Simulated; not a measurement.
Consider interstitial Li in zinc-blende GaP, charge state +1. The step: a direct jump of one Li atom; the atom moves 2.39 Å along (0.25, 0.25, -0.25) of the unit cell; the moving atom starts with neighbours 3 Ga at 2.80, 3 Ga at 2.82; 3 P at 2.41, P at 2.45 Å and ends with 3 Ga at 2.52, Ga at 2.53; 6 P at 2.74 Å. DFT values are from the program (plane-wave PAW, 420 eV unless said) in a cell of 64 host sites, spin-restricted, static, with no finite-size correction. The charge state is imposed; whether it is stable for some Fermi level was not computed. Sites that were not tried may lie lower. For the PBE band: the check of the saddle point's order was inconclusive, and it lies on a symmetry element of the cell, where a band can be held.

```csv
Level,Forward barrier (eV),Cost of the band or of the saddle's single point
"CHGNet universal potential (has no charge state), its own band",0.13,-
"PBE, one k-point at (0.250, 0.250, 0.250), band relaxed",0.60,roughly 40 core-minutes
"PBE, a 2×2×2 k-point mesh shifted by half a step, same geometries",0.58,around 3 core-minutes (rough)
"r2SCAN at 500 eV, one k-point at (0.250, 0.250, 0.250), same geometries",?,about 110 core-seconds (a rough figure)
```

### Question
Complete the blanks.

### Answer

- r2SCAN at 500 eV, one k-point at (0.250, 0.250, 0.250), same geometries, Forward barrier (eV): 0.63

The program is an electronic-structure code.
